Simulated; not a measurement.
Start from TiAu in the CsCl type structure (space group Pm-3m, No. 221; a = 3.219 Å; relaxed with 0.1 eV smearing).

Perturbation: the cell is scaled by 1.0487 in all directions, atoms relaxed at fixed cell.

Levels (PAW): PBEsol (420 eV, no spin-orbit coupling); PBEsol+SOC (420 eV, noncollinear with spin-orbit coupling).

The geometry is relaxed with PBEsol.

```
Property             Value
---------------  ---------
PBEsol pressure  -16.0 GPa
```

How does going to PBEsol+SOC change the pressure?

The pressure becomes more negative by 0.8 GPa (-16.0 GPa → -16.8 GPa): the stretched cell is under slightly more tension.

Single points use the geometry relaxed with PBEsol. The spin-orbit shifts are approximate. The cells carry an imposed strain or load. No phonon test of stability was made. The runs without spin-orbit coupling are not spin-polarised. An odd electron count without spin: TiAu.
